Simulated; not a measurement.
## Response to strain in W

The parent structure is W in the bcc (W type) structure (space group Im-3m, No. 229; a = 3.1542 Å; relaxed with 0.1 eV smearing). Axes: x, y, z lie along the cube axes.

Strains are applied to the cell and any free atomic positions relax.

Level of theory: PBEsol/PAW, without spin-orbit coupling.

Candidates:
(a) uniaxial strain ε_zz = +1.00 %
(b) uniaxial strain ε_zz = +2.50 %
(c) uniaxial strain ε_zz = +1.50 %
(d) uniaxial strain ε_zz = −2.00 %

Notes on the quantities. energy relative to the base: free energy F.

### Question
Order them by energy relative to the base, lowest first.

### Answer
(a) uniaxial strain ε_zz = +1.00 % (+2.6 meV/atom), (c) uniaxial strain ε_zz = +1.50 % (+5.8 meV/atom), (d) uniaxial strain ε_zz = −2.00 % (+11 meV/atom), (b) uniaxial strain ε_zz = +2.50 % (+16 meV/atom)

Whether these cells are dynamically stable was not tested. The final runs are not spin-polarised.
